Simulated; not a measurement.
The reference is BN in the h-BN type structure (space group P6_3/mmc, No. 194; a = 2.506 Å, c = 6.615 Å; layered, stacked along the Cartesian z axis). Axes: x lies along a and z along c of the hexagonal cell.

Method: DFT with PBE-D3(BJ), PAW potentials and a 420 eV plane-wave cutoff, no spin-orbit coupling.

Before the change:

| Quantity | Result |
|---|---|
| Band gap | 4.24 eV |
| Pressure | 0.00 GPa |

It is then changed as follows: uniaxial strain ε_xx = −0.88 %, all other strain components held at zero; the atoms relax in the strained cell.

Task: Estimate the effect on the band gap, pressure and energy relative to the base.

Result: The band gap decreases by 0.01 eV, from 4.24 eV to 4.23 eV; the pressure (mean of the normal stresses, compression positive) goes from zero to 3.23 GPa; the energy goes up by 1.9 meV/atom.

No phonon test of stability was made.
